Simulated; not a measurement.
Candidates (primitive cells; geometry: cell and atoms relaxed with PBEsol):
A. BaSnO3 (Pm-3m), a = b = c = 4.122 Å, α = β = γ = 90.00°
B. GeO$_{2}$ (P4_2/mnm), a = b = 4.428 Å, c = 2.884 Å, α = β = γ = 90.00°
C. BeO (P6_3mc), a = 2.6928 Å, b = 2.6928 Å, c = 4.3728 Å, α = 90.00°, β = 90.00°, γ = 120.00°

Order them by electron conductivity mass (highest first) at the level the program with PBEsol, rigid bands.

C (0.61 mₑ), B (0.24 mₑ), A (0.169 mₑ)

Masses are for dilute carriers at 300 K, harmonic means over directions unless an axis is named. Spin-orbit coupling is left out.
